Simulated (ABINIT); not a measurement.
Worked example: self-consistent single point of RuAl (P1, 2 atoms in the cell) in ABINIT.

Computed with PBE, PAW (JTH v2.0 PBE PAW) (plane waves; ABINIT).

The change in words: atoms moved at random. Reference geometry:
```yaml
crystal:
  lattice:
    - [2.99150, 0.00000, 0.00000]
    - [0.00000, 2.99150, 0.00000]
    - [0.00000, 0.00000, 2.99150]
  atoms:
    - { symbol: Al, position: [0.50000, 0.50000, 0.50000] }
    - { symbol: Ru, position: [0.00000, 0.00000, 0.00000] }
```

Reference input (self-consistent single point, DFT, PBE, plane waves, PAW (JTH v2.0 PBE PAW)): pseudos = [Al.GGA_PBE-JTH.xml, Ru.GGA_PBE-JTH.xml]; ecut = 21 Ha; pawecutdg = 42 Ha; ixc = 11; occopt = 7; tsmear = 0.00999582 Ha; ngkpt = 9 9 9; nshiftk = 1; shiftk = 0 0 0; potentials = JTH v2.0 PBE PAW; nband = 15; kptopt = 1. This run's input differs from it in these lines:

```diff
@@ -13,4 +13,4 @@
 xcart
-         1.4957475000    1.4957475000    1.4957475000
-         0.0000000000    0.0000000000    0.0000000000
+         1.4593589548    1.5286359960    1.4954274100
+         0.0363885452    2.9586065040    0.0003200900
       Angstrom
```

Output (repeated stretches shortened):

```
--- !BeginCycle
solver: {iscf: 17, nstep: 60, nline: 4, wfoptalg: 10, }
tolerances: {toldfe: 1.00E-09, }
...

     iter   Etot(hartree)      deltaE(h)  residm     nres2
 ETOT  1  -95.330320677518    -9.533E+01 1.360E+01 1.401E+01
 ETOT  2  -97.870030052359    -2.540E+00 2.916E-01 7.360E+00
 ETOT  3  -97.851300523278     1.873E-02 2.026E-01 1.917E+00
 ETOT  4  -97.848330054237     2.970E-03 6.426E-02 1.124E+00
 ETOT  5  -97.844504585522     3.825E-03 2.093E-02 1.107E-02
   [... 3 lines left out ...]
 ETOT  9  -97.844553354902     3.291E-10 1.941E-03 1.794E-06
 ETOT 10  -97.844553351476     3.426E-09 2.304E-03 7.708E-08
 ETOT 11  -97.844553351628    -1.518E-10 1.729E-03 5.708E-09
 ETOT 12  -97.844553351625     3.425E-12 1.993E-03 5.241E-10
 At SCF step   12, etot is converged :
  for the second time, diff in etot=  3.425E-12 < toldfe=  1.000E-09

 Cartesian components of stress tensor (hartree/bohr^3)
  sigma(1 1)= -1.16982920E-04  sigma(3 2)=  2.29271537E-07
  sigma(2 2)= -1.19720980E-04  sigma(3 1)= -2.63321383E-07
  sigma(3 3)= -1.33925244E-04  sigma(2 1)=  2.62247686E-05

 ----iterations are completed or convergence reached----

 reduced coordinates (array xred) for    2 atoms
       0.487836002125      0.510994002222      0.499893002172
       0.012164000060      0.989006004331      0.000107000012
 cartesian forces (eV/Angstrom) at end:
    1      0.58005372239025    -0.52593326318111     0.00516885575976
    2     -0.58005372239025     0.52593326318111    -0.00516885575976
 frms,max,avg= 4.5206741E-01 5.8005372E-01   2.544E-04 -2.110E-04  2.688E-05 e/A
   [... lines left out ...]
 Fermi (or HOMO) energy (eV) =  11.98479   Average Vxc (eV)= -11.94084
   [... lines left out ...]
'-kT*entropy'       : -2.30203198626040E-03
total_energy        : -9.78445522194785E+01
total_energy_eV     : -2.66248566905405E+03
...

-Cartesian components of stress tensor (GPa)         [Pressure=  3.6348E+00 GPa]
- sigma(1 1)= -3.44175577E+00  sigma(3 2)=  6.74540035E-03
- sigma(2 2)= -3.52231225E+00  sigma(3 1)= -7.74718125E-03
- sigma(3 3)= -3.94021606E+00  sigma(2 1)=  7.71559200E-01

 Calculation completed.
```

The run converged in 12 iterations. 

The starting cell has typed, rounded lattice constants, without a prior relaxation at this level. Its lattice was rescaled by a random factor within 2.5 % of one. For this run, on top of that: atoms moved at random. Spin polarisation is off. With a pressure of about 4 GPa the cell is away from its equilibrium volume at this level.

These are the values that this program gave, and no reference: the one-centre exchange-correlation terms come from a truncated expansion.

Cost on one core of a shared machine: roughly 2 min.
